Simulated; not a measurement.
**Fault energy along a straight shift: bcc V, (100) plane**

A periodic column of 9 atoms of bcc V, 13.5 Å high, is shifted on one (100) plane along ⟨100⟩ by a part s of the full lattice translation (3.00 Å), which needn't be a system on which this crystal slips. Atoms relax along the normal alone. The height of the cell is held, which stores elastic energy in the column and can raise γ by a tenth or more near the midpoint. γ counts from the perfect crystal, is rounded to 10 mJ/m² and is symmetric about s = 0.5. Two Fourier terms, γ = A·sin²(πs) + B·sin²(2πs), make γ/x = (A + 4B) - 4B·x a line in x = sin²(πs), since sin²(2πs) = 4x(1 - x). These are PBE (plane waves to 420 eV, PAW) values and carry that method's errors. All rows share a 14×14×3 k mesh and Fermi-Dirac smearing of 0.1 eV (energies taken to zero smearing), without spin polarisation or spin-orbit coupling. Tilting the cell moves the k points along the normal.

| s | x | γ/x (J/m²) | γ (mJ/m²) |
|---|---|---|---|
| 0.10 | 0.095 | 1.68 | 160 |
| 0.16 | 0.232 | 1.81 | 420 |
| 0.22 | 0.406 | 1.95 | 790 |
| 0.28 | 0.594 | 2.04 | 1210 |
| 0.34 | 0.768 | 2.08 | 1600 |
| 0.50 | 1.000 | ? | ? |

The 5 complete rows are fitted with a straight line, γ/x against x. With u = x - 0.42, the rows have u = -0.32500, -0.18800, -0.01400, 0.17400, 0.34800. Means: u -0.0010000, γ/x 1.912. About the means, the sum of products is 0.17478 and the sum of squares of u is 0.29254; the slope is their ratio. Least squares gives γ/x = 1.913 + 0.597·u. Residuals (row less fit): -0.039, 0.009, 0.045, 0.023, -0.041; standard error 0.044 (degrees of freedom: 3). The slope is -4B, so B = -0.15 J/m².

Q: Estimate the missing γ/x (x = 1.000); what did the run itself give?

A: u = 0.58000, so γ/x = 1.913 + 0.597 × 0.58000 = 2.259 J/m². The calculation gives 2.09 J/m², 0.169 J/m² below the prediction (41.2 % of the range of γ/x in the table). The row lies outside the fitted rows, so this is an extrapolation.

A run at s = 0.41 isn't shown. The withheld row is the midpoint of the path, where γ/x = γ = A; a path off this straight line can cost less. Only series are tabulated that rise all the way to the midpoint and whose fitted rows scatter about the line by under 15 % of the table's range (standard error). Where residuals curve, a third Fourier term may be missing.

Each row is one calculation, so residuals can be the form's limits or numerical noise.
